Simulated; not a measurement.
Base system: BN in the zinc blende structure (space group F-43m, No. 216; a = 3.6057 Å).

Modification: a fraction x = 0.333 of the B sites is given to Ga, ordered in a cell of 6 atoms (starting symmetry P3m1) and fully relaxed.

The other end (x = 1) is GaN in the zinc blende structure (space group F-43m, No. 216): 11.38 Å³/atom, gap 1.70 eV; this end may not be an ambient phase.

Levels (PAW): PBEsol (420 eV, scalar-relativistic without spin-orbit coupling); PBEsol+SOC (420 eV, with spin-orbit coupling).

The geometry is relaxed with PBEsol.

```
Property                                    Result
----------------------------  --------------------
PBEsol pressure                           0.00 GPa
PBEsol gap character               indirect, Γ → M
PBEsol valence-band top at Γ  0.00, 0.00, -1.36 eV
PBEsol band gap                            2.52 eV
```

Task: How does going to PBEsol+SOC change the pressure, gap character, valence-band top at Γ and band gap?

Result: The pressure hardly moves (0.00 GPa against -0.01 GPa); the gap character (in this cell's own zone, which can be folded) is still indirect, Γ → M; the valence-band top at Γ (three highest Kramers pairs, from the VBM) becomes 0.00, -0.01, -1.37 eV (PBEsol: 0.00, 0.00, -1.36 eV); the band gap stays essentially unchanged (2.52 eV against 2.51 eV).

Single points use the geometry relaxed with PBEsol. The spin-orbit shifts are approximate. Each cell is one ordered arrangement of few atoms, which overstates ordering effects compared with a random alloy. Stability against distortions was not tested. This is not the structure that GaN has at room temperature and ambient pressure. k-point labels follow each cell's own Brillouin zone.
